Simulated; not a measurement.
# A computed series for MoP: point defects

Base system: a 16-atom supercell of MoP (space group P-6m2, No. 187) at its relaxed geometry.

```xyz
16
Lattice="6.4125 0.0000 -3.1738 -3.2063 5.5534 0.0000 1.6031 -2.7767 6.3476" Properties=species:S:1:pos:R:3 pbc="T T T"
Mo     0.0000     0.0000     0.0000
Mo     0.0000     0.0000     3.1738
Mo    -1.6031     2.7767     0.0000
Mo     4.8094     2.7767     0.0000
Mo     3.2063     0.0000     0.0000
Mo     3.2063     0.0000     3.1738
Mo     1.6031     2.7767     0.0000
Mo     1.6031     2.7767     3.1738
P      1.6031     0.9256     1.5869
P      1.6031     0.9256     4.7607
P      0.0000     3.7023     1.5869
P      3.2063    -1.8511     4.7607
P      4.8094     0.9256     1.5869
P      3.2063     3.7023    -1.5869
P      6.4125    -1.8511     1.5869
P      4.8094     0.9256    -1.5869
```

One neutral defect a cell, atoms relaxed at fixed cell.

Computed with PBEsol (plane waves to 420 eV, PAW, without spin-orbit coupling).

```csv
case,pressure,largest displacement of a host atom from its site in the perfect cell
perfect supercell,0.0 GPa,–
H interstitial (started 1.93 Å from the nearest host atom),[?],[?]
Sb on a P site,11.0 GPa,0.15 Å
Zr on a Mo site,7.2 GPa,0.08 Å
"Au on a P site, symmetric start",8.4 GPa,0.17 Å
Pt on a Mo site,2.9 GPa,0.09 Å
```

### Question
What belongs in the blanks?

### Answer

- H interstitial (started 1.93 Å from the nearest host atom), pressure: 2.6 GPa
- H interstitial (started 1.93 Å from the nearest host atom), largest displacement of a host atom from its site in the perfect cell: 0.04 Å

In so small a cell the defect repeats every few ångströms: this is an ordered compound, not a dilute defect. Defects with a symmetric start kept the site's symmetry and may sit on a saddle; the others started slightly shaken. All final runs are without spin polarisation. An odd electron count without spin: Mo8P8H.

The program is a code for electronic structure.
